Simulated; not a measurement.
# CdS, response to strain

The parent structure is CdS in the zinc blende structure (space group F-43m, No. 216; a = 5.9267 Å). Axes: x, y, z lie along the cube axes.

Strains are applied to the cell and any free atomic positions relax; under biaxial strain the out-of-plane vector relaxes too.

All numbers come from PBE, PAW, 420 eV (no spin-orbit coupling).

```tsv
biaxial strain, plane normal [001], relaxed out of plane (%)	out-of-plane strain (%)
-3	4.11
-2.5	3.43
-2	?
-1.5	2.08
-1	1.39
-0.5	0.70
0	0.00
```

### Question
Fit ε⊥ = −νε + γε² (strains in %) to the rows shown and predict the withheld row.

### Answer
Least squares on the printed values gives ν = 1.40 (the biaxial Poisson response) and γ = -0.011 (largest residual 0.01 %); this predicts 2.76 %, and the run gives 2.76 %, in agreement.

No phonon test of stability was made.
